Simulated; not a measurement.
Data:

```
Mg2Si
1.0
    0.00000     3.20850     3.20850
    3.20850     0.00000     3.20850
    3.20850     3.20850     0.00000
Si Mg
1 2
Cartesian
  0.00000   0.00000   0.00000
  1.60425   1.60425   1.60425
  4.81275   4.81275   4.81275
```

No spin polarisation.

All numbers come from r2SCAN, PAW, 500 eV (no spin-orbit coupling). Settings: 9×9×9 k-points, 0.05 eV Fermi–Dirac smearing.

Question: Estimate the gap character.

Answer: Indirect, Γ → X.

Question: What is the computed band gap?

Answer: 0.49 eV.

Question: Estimate the smallest direct gap.

Answer: 2.27 eV.

Load acts through the strain it causes; cell and atoms are relaxed under it. Stability against distortions was not tested. The cell was made from Mg2Si (space group Fm-3m, No. 225) by this change: pressure −2 GPa.
